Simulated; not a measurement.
The reference is NaI in the rock salt structure (space group Fm-3m, No. 225).

```xyz
2
Lattice="0.0000 3.2645 3.2645 3.2645 0.0000 3.2645 3.2645 3.2645 0.0000" Properties=species:S:1:pos:R:3 pbc="T T T"
I      0.0000     0.0000     0.0000
Na     3.2645     3.2645     3.2645
```

Cartesian axes are those of the cell as printed.

All numbers come from DFT with PBE, PAW potentials and a 420 eV plane-wave cutoff, no spin-orbit coupling.

Base values:

```
Quantity                             Value
---------------------  -------------------
Valence-band top at Γ  0.00, 0.00, 0.00 eV
Band gap                           3.58 eV
```

Perturbation: the cell is stretched by 0.80 % along y with no lateral relaxation; the atoms relax in the strained cell.

Task: What does the calculation give for the valence-band top at Γ after the change?

Result: The valence-band top at Γ (three highest levels, from the VBM) goes from 0.00, 0.00, 0.00 eV to 0.00, -0.01, -0.01 eV.

Task: What does the calculation give for the band gap after the change?

Result: The band gap decreases by 0.03 eV, from 3.58 eV to 3.55 eV.

Task: Predict the new stress.

Result: The stress (xx, yy, zz, yz, xz, xy; compression positive) comes out as (-0.06, -0.22, -0.06, 0.00, 0.00, 0.00) GPa.

With I present, leaving out spin-orbit coupling can change the band edges. Gaps are read on the SCF mesh and a high-symmetry path. No phonon test of stability was made.
